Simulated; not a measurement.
The parent structure is Mg₂Ge in the anti-fluorite structure (space group Fm-3m, No. 225).

```
Mg2Ge
1.0
    0.00000     3.21062     3.21062
    3.21062     0.00000     3.21062
    3.21062     3.21062     0.00000
Mg Ge
2 1
Cartesian
  1.60531   1.60531   1.60531
  4.81594   4.81594   4.81594
  0.00000   0.00000   0.00000
```

Cartesian axes are those of the cell as printed.

Method: PBE (plane waves to 420 eV, PAW, no SOC).

Base values:

| Property | Result |
|---|---|
| Pressure | 0.0 GPa |
| Shortest interatomic distance | 2.780 Å |

Modification: a pure shear with ε_xy = ε_yx = 0.0114, atoms relaxed at fixed cell.

What happens to the pressure?

The pressure (mean of the normal stresses, compression positive) stays 0.0 GPa.

Estimate the effect on the energy relative to the base.

The energy rises by 1.5 meV/atom.

What does the calculation give for the shortest interatomic distance after the change?

The shortest interatomic distance falls by 0.0176 Å (2.780 Å → 2.763 Å).

The cells carry an imposed strain or load. Whether these cells are dynamically stable was not tested. The final runs are not spin-polarised.

The program is a first-principles code.
